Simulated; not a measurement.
## MgI2: response to strain

The parent structure is MgI2 in the CdI2 type structure (space group P-3m1, No. 164; a = 4.0597 Å, c = 6.5802 Å; layered, stacked along the Cartesian z axis). Axes: x lies along a and z along c of the hexagonal cell.

Strains are applied to the cell and any free atomic positions relax; under biaxial strain the out-of-plane vector relaxes too.

Level of theory: PBEsol-D3(BJ), PAW, cutoff 420 eV, scalar-relativistic without spin-orbit coupling.

```tsv
biaxial strain, plane normal [001], relaxed out of plane (%)	out-of-plane strain (%)
-3	1.76
-2.5	1.48
-2	1.19
-1.5	?
-1	0.60
-0.5	0.29
0	0.00
```

Fit ε⊥ = −νε + γε² (strains in %) to the rows shown and predict the withheld row.

Least squares on the printed values gives ν = 0.60 (the biaxial Poisson response) and γ = -0.005 (largest residual 0.01 %); this predicts 0.89 %, and the run gives 0.90 %, in agreement.

Whether these cells are dynamically stable was not tested.
